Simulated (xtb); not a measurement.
xtb 6.7.1, GFN2-xTB: C[Si](O)(O)c1ccc([SiH](Cl)Cl)cc1, 23 atoms. The geometry is a generated start, not checked to be a minimum at this level.

- method: GFN2-xTB
- --acc: 1 (default)
- --etemp (K): 300 (default)
- detailed input (--input): none: ANC optimiser, Lindh (1995) Hessian, microcycle=20, maxdispl=1.0, hlow=0.01 (default)
- basis functions: 86
- valence electrons: 72

```xyz
23

Si     4.1661    -0.0302     0.5085
Cl     4.6847    -0.6944     2.3476
Cl     4.9805    -1.2603    -0.8740
C      2.2885    -0.0335     0.3420
C      1.5555    -1.2123     0.4688
C      0.1789    -1.2111     0.3563
C     -0.5232    -0.0347     0.1161
C      0.2104     1.1409    -0.0173
C      1.5866     1.1438     0.0938
Si    -2.4063    -0.0036    -0.0315
C     -3.0265     0.3533    -1.7860
O     -2.8455    -1.4794     0.5185
O     -3.0629     1.2068     0.8521
H      4.7206     1.3057     0.3284
H      2.0722    -2.1431     0.6607
H     -0.3723    -2.1323     0.4622
H     -0.3100     2.0688    -0.2075
H      2.1280     2.0735    -0.0130
H     -4.1118     0.3820    -1.8156
H     -2.6941    -0.4050    -2.4880
H     -2.6676     1.3125    -2.1412
H     -3.7655    -1.7249     0.5707
H     -2.7863     1.3776     1.7485
```

The structure is relaxed from this start with --opt LEVEL for the levels crude, sloppy, loose, lax, normal, tight, vtight, extreme, once each. Up to the end of the extreme run atoms move by at most 1.6 Å along an axis.

Q: Choose the cheapest level whose final energy lies within 1 meV of that of extreme.

A: vtight: 98 cycles against 122, ending 0.42 meV above.

```json
[
 {"level": "crude", "cycles": "1", "energy above the extreme run (meV)": "23", "gradient norm (eV/Å)": "0.084"},
 {"level": "sloppy", "cycles": "1", "energy above the extreme run (meV)": "23", "gradient norm (eV/Å)": "0.084"},
 {"level": "loose", "cycles": "1", "energy above the extreme run (meV)": "23", "gradient norm (eV/Å)": "0.084"},
 {"level": "lax", "cycles": "1", "energy above the extreme run (meV)": "23", "gradient norm (eV/Å)": "0.084"},
 {"level": "normal", "cycles": "8", "energy above the extreme run (meV)": "20", "gradient norm (eV/Å)": "0.036"},
 {"level": "tight", "cycles": "22", "energy above the extreme run (meV)": "19", "gradient norm (eV/Å)": "0.0053"},
 {"level": "vtight", "cycles": "98", "energy above the extreme run (meV)": "0.42", "gradient norm (eV/Å)": "0.0098"},
 {"level": "extreme", "cycles": "122", "energy above the extreme run (meV)": "—", "gradient norm (eV/Å)": "0.0027"}
]
```
